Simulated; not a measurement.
Surface energy of the (110) surface of rock-salt PbSe in its 1x1 cell (cut with top plane Pb + Se, bottom plane Pb + Se), outermost plane spacing 2.20 Å in the ideal cut, worked from total energies, which count from the potentials' own zero.

Calculation: PBE (plane waves to 420 eV, PAW).

Slab: 12 atoms, Pb6Se6, 11.0 Å thick at the start; k 6x4x1, smearing 0.025 eV, dipole-corrected; all atoms relaxed; symmetry of the start imposed; no spin, no spin-orbit, no U.

```tsv
quantity	value
slab, Pb6Se6	-104258.7634 eV
bulk cell, PbSe, on the slab's in-plane mesh	-17376.6169 eV
area of one face	27.335 Å²
```

Question: What surface energy follows, as the mean over the slab's two faces?

Answer: the slab holds N = 6 bulk cells, so E(slab) − N·E(bulk) = 0.938 eV. Divided by 2A = 54.67 Å² this is 17.2 meV/Å², and with 1 eV/Å² = 16.02 J/m², γ = 0.27 J/m².
